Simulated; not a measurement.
Defect migration in ZrIr3 (Pm-3m): Ir vacancy, neutral cell. All values below come from PBE, PAW (plane waves to 420 eV).

Cell of 32 host sites held at the relaxed PBE lattice; a 2×2×2 k-point mesh shifted by half a step; Fermi-Dirac width 0.10 eV, spin-restricted; finite-size errors left in. Energies are static. Spin-orbit coupling is left out. Forms of the defect that were not tried may lie lower.

Barriers: single points on a 4×4×4 k-point mesh shifted by half a step at the bands' geometries (they differ from the bands' own by up to 0.24 eV, and are uncertain by about as much).

Relaxed starting cell (atoms counted from 1):

```xyz
31
Lattice="7.9553 0.0000 0.0000 0.0000 7.9553 0.0000 0.0000 0.0000 7.9553" Properties=species:S:1:pos:R:3 pbc="T T T"
Zr     0.0369     0.0497     0.0114
Zr    -0.0326    -0.0198     3.9891
Zr     0.0368     3.9328     0.0113
Zr    -0.0328     4.0025     3.9891
Zr     3.9200     0.0496     0.0113
Zr     3.9895    -0.0200     3.9890
Zr     3.9199     3.9327     0.0114
Zr     3.9894     4.0025     3.9889
Ir     1.9784     1.9913     3.9888
Ir     1.9784     5.9688     0.0113
Ir     1.9785     5.9690     3.9892
Ir     5.9560     1.9912     0.0113
Ir     5.9560     1.9911     3.9888
Ir     5.9560     5.9689     0.0114
Ir     5.9561     5.9689     3.9891
Ir     0.0026     1.9914     2.0365
Ir     0.0024     1.9913     5.9414
Ir    -0.0201     5.9690     1.9750
Ir    -0.0200     5.9689     6.0032
Ir     3.9542     1.9912     2.0365
Ir     3.9542     1.9913     5.9412
Ir     3.9769     5.9689     1.9750
Ir     3.9767     5.9689     6.0031
Ir     1.9785     0.0152     2.0366
Ir     1.9784     0.0156     5.9414
Ir     1.9782     3.9671     2.0365
Ir     1.9784     3.9667     5.9414
Ir     5.9560    -0.0073     1.9749
Ir     5.9561    -0.0072     6.0031
Ir     5.9560     3.9897     1.9748
Ir     5.9560     3.9897     6.0031
```

End state 1 differs by these moves (Å; atoms that move under 0.08 Å are left out):

| atom | element | Δx | Δy | Δz |
|---|---|---|---|---|
| 1 | Zr | -0.04 | -0.07 | 0.01 |
| 3 | Zr | -0.04 | 0.07 | 0.01 |
| 5 | Zr | 0.06 | 0.00 | -0.06 |
| 6 | Zr | -0.01 | 0.07 | 0.04 |
| 7 | Zr | 0.06 | 0.00 | -0.06 |
| 8 | Zr | -0.01 | -0.07 | 0.04 |
| 21 | Ir | -2.00 | 0.00 | 2.00 |

**Question.** Give the forward and backward barriers to end state 1 at the level PBE, PAW.

**Answer.** forward 1.93 eV, backward 1.93 eV; at the saddle point atom 21 has neighbours 2 Ir at 2.48, 2 Ir at 2.76; 2 Zr at 2.75 Å. The program found a first-order saddle point.
